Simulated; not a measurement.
SnO, response to strain

Base system: SnO (space group P4/nmm, No. 129; a = 3.769 Å, c = 4.557 Å; layered, stacked along the Cartesian z axis; relaxed with 0.1 eV smearing). Axes: x, y, z lie along a, b, c of the conventional cell.

Strains are applied to the cell and any free atomic positions relax.

The values are results of an electronic-structure code, PBEsol-D3(BJ), PAW, cutoff 420 eV, spin-orbit coupling left out, not measurements.

Notes on the quantities. energy relative to the base: free energy F.

```csv
uniaxial strain ε_xx (%),energy relative to the base (meV/atom)
0,0.0
0.6,0.2
1.2,0.7
1.8,1.7
2.4,?
3,4.5
```

Q: Fit ΔE = Aε² + Bε³ (ε in %) to the rows shown and predict the withheld row.

A: Least squares on the printed values gives A = 0.536 and B = -0.012 meV/atom (largest residual 0.1 meV/atom); this predicts 2.9 meV/atom, and the run gives 2.9 meV/atom, in agreement.

No phonon test of stability was made. The final runs are not spin-polarised.
